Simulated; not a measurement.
Here is the system:

```
BaSnO3
1.0
    4.13509     0.02196     0.00000
    0.02196     4.13509     0.00000
    0.00000     0.00000     4.11419
Ba Sn O
1 1 3
Direct
  0.50000   0.50000   0.50000
  0.00000   0.00000   0.00000
  0.00000   0.50000   0.00000
  0.50000   0.00000   0.00000
  0.00000   0.00000   0.50000
```

These are PBEsol with spin-orbit coupling, rigid bands (plane waves, PAW) values and carry that method's errors. Condition of this run: uniaxial stress along [110] of -2 GPa (compression positive) (the target of the relaxation). How the cell was made: cell and atoms relaxed with PBEsol, then loaded as said.

What conductivity effective mass do dilute electrons have at 300 K?

0.166 mₑ.

What conductivity effective mass do dilute holes have at 300 K?

1.98 (x), 1.98 (y), 1.83 (z) mₑ.

And the band gap?

0.79 eV at this level; semilocal functionals usually fall short of the measured gap.

Rigid bands, one relaxation time for all states, no polarons.
